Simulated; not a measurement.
Take LaNbN₃ (space group R3c, No. 161; a = 5.8016 Å, c = 14.0658 Å (hexagonal axes); a hypothetical phase, not in the database extracts checked) as the base. Axes: x lies along a and z along c of the hexagonal cell.

(Cell as relaxed with PBE.)

Levels (PAW): PBE (420 eV, no SOC); PBEsol (420 eV, no spin-orbit coupling).

Each level relaxes its own structure.

```csv
base,PBE,PBEsol
volume per atom,13.67 Å³,13.22 Å³
lattice parameter a,5.802 Å,5.752 Å
band gap,zero,zero
```

Perturbation: the cell is compressed by 1.26 % along y with no lateral relaxation; the atoms relax in the strained cell.

| quantity | PBE | PBEsol |
|---|---|---|
| pressure (mean of the normal stresses, compression positive) | 2.3 GPa | 2.2 GPa |
| energy relative to the base (free energy F) | +1.8 meV/atom | +0.8 meV/atom |
| shortest interatomic distance | 1.996 Å | 2.006 Å |

PBE's pressure lies 0.15 GPa above PBEsol's; PBE's energy relative to the base lies 1.0 meV/atom above PBEsol's; PBE's shortest interatomic distance lies 0.010 Å below PBEsol's (0.5 %). Neither level is exact; PBEsol is the comparison here, not a measurement.

Without a gap, meshes like the base's 10×10×10 leave anisotropic stresses uncertain by several tenths of a GPa, and small strain energies with them. Whether these cells are dynamically stable was not tested. The final runs are not spin-polarised.
